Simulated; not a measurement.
Given:

```yaml
crystal:
  lattice:
    - [0.00000, 3.04854, 3.04854]
    - [3.04854, 0.00000, 3.04854]
    - [3.04854, 3.04854, 0.00000]
  atoms:
    - { symbol: Se, position: [0.75000, 0.75000, 0.75000] }
    - { symbol: Cd, position: [0.00000, 0.00000, 0.00000] }
```

No spin polarisation.

All numbers come from r2SCAN (PAW; 500 eV plane waves; scalar-relativistic without spin-orbit coupling). Γ-centred 9×9×9 mesh, Fermi–Dirac width 0.05 eV.

### Question
Predict the band gap.

### Answer
1.08 eV.

### Question
Estimate the electron mass (principal values).

### Answer
0.095 mₑ.

Effective masses come from finite differences of ±0.01 Å⁻¹. Gaps are read on the SCF mesh and a high-symmetry path. No symmetry-breaking start was tried, so stability is untested.
